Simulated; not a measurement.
Energy of SiO2 (space group No. 92) less that of α-quartz (SiO2), by level of theory

No measured value is used here.

```json
[
 {"level (code)": "LDA", "value (meV/atom)": "11"},
 {"level (code)": "PBE", "value (meV/atom)": "-7"},
 {"level (code)": "PBEsol", "value (meV/atom)": "(withheld)"},
 {"level (code)": "PBE-D3(BJ)", "value (meV/atom)": "12"},
 {"level (code)": "r²SCAN", "value (meV/atom)": "(withheld)"},
 {"level (code)": "HSE06", "value (meV/atom)": "-6"}
]
```

### Question
Fill in the missing entries.

### Answer

- PBEsol, value (meV/atom): -1
- r²SCAN, value (meV/atom): 7

Values are at the level's own equilibrium cell; HSE06 at the r²SCAN cell. The program's density-functional and Hartree–Fock values are scalar-relativistic unless marked +SOC, with PAW data made under PBE.
